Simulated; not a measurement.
Start from Ca in the fcc (Cu type) structure (space group Fm-3m, No. 225; a = 5.4558 Å; relaxed with 0.1 eV smearing). Axes: x, y, z lie along the cube axes.

The values are results of plane-wave PAW DFT at the PBEsol level (unnamed code 420 eV), no spin-orbit coupling, not measurements.

The change: uniaxial strain ε_zz = +2.00 %, all other strain components held at zero, atoms relaxed at fixed cell.

Predict the stress tensor and what it implies for the stiffness.

Stress of the strained cell less that of the base (GPa, compression positive):
```
   -0.3     0.0     0.0
    0.0    -0.3     0.0
    0.0     0.0    -0.5
```

Then −Δσ_ii/ε with ε = 0.0200 gives secant stiffness values (nonlinear terms included at this strain): C33 ≈ 23 GPa, C13 ≈ 15 GPa and C23 ≈ 15 GPa.

Whether these cells are dynamically stable was not tested.
